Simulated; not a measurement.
## SnS: pressure series

The parent structure is SnS in the GeS type structure (space group Pnma, No. 62).

```
SnS
1.0
   11.15548     0.00000     0.00000
    0.00000     3.99991     0.00000
    0.00000     0.00000     4.26082
Sn S
4 4
Direct
  0.61842   0.75000   0.61176
  0.88158   0.25000   0.11176
  0.38158   0.25000   0.38824
  0.11842   0.75000   0.88824
  0.35287   0.75000   0.97526
  0.14713   0.25000   0.47526
  0.64713   0.25000   0.02474
  0.85287   0.75000   0.52474
```

Cell and atoms are relaxed at each pressure.

The values are results of PBE-D3(BJ), without spin-orbit coupling, earlier PAW set, not measurements.

Two rows of this table had their results exchanged by mistake.

```
pressure           volume per atom (Å³)  shortest distance (Å)  band gap
-----------------  --------------------  ---------------------  --------
pressure −2 GPa                   28.84                  2.658   1.39 eV
pressure −1 GPa                   24.53                  2.650   0.81 eV
pressure 2.1 GPa                  17.22                  2.489      zero
pressure 4.5 GPa                  21.66                  2.603   0.13 eV
pressure 9 GPa                    20.32                  2.571      zero
pressure 15 GPa                   19.12                  2.545      zero
pressure 22.5 GPa                 18.05                  2.516      zero
pressure 30 GPa                   22.62                  2.624   0.45 eV
```

Task: Which two?

Result: The rows for pressure 2.1 GPa and pressure 30 GPa: the volume has to fall steadily with pressure, so 22.62 Å³ belongs to pressure 2.1 GPa and 17.22 Å³ to pressure 30 GPa.

A case with no gap was solved on a k-mesh chosen for an insulator, which is coarse for it. Load acts through the strain it causes; cell and atoms are relaxed under it. Stability against distortions was not tested. Competing high-pressure phases were not computed. The final runs are not spin-polarised. Along this pressure series the structure jumps between pressure 9 GPa and pressure 15 GPa; cells beyond that are another form of it. The D3 term's C6 switches between coordination references near this geometry, which can add small steps to energies. The zero or small gap of SnS under pressure 4.5 GPa, SnS under pressure 9 GPa, SnS under pressure 15 GPa and SnS under pressure 22.5 GPa can change with the level of theory.
